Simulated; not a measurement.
# Point defect Ge on the Ga site (Ge_Ga) in zinc-blende GaSb

These are PBE, PAW (plane waves to 420 eV) values and carry that method's errors. Set-up: 64-site cell; 2×2×2 shifted k-points; start: the Ga site; no spin–orbit coupling; the functional closes the host's gap; finite-size errors of tenths of an eV.

Neighbours after relaxation, in Å: of the Ge atom: Sb 2.72, Sb 2.72, Sb 2.72, Sb 2.72.

```tsv
charge	moment (μB)	largest move off a lattice site (Å)
0†	quenched	0.03
```

† Not settled in this cell, so no level is given: charge 0: a level filled in part.

Starting moments that weren't kept: charge 0 began with 1 μB and ended with 0.0. The cell has an odd number of electrons, and the last one is shared between both spins in a part-filled level. The lost moment thus belongs to this cell and mesh: an isolated neutral Ge_Ga has an unpaired electron.

Only this charge and this one start were run, so no other state was compared.
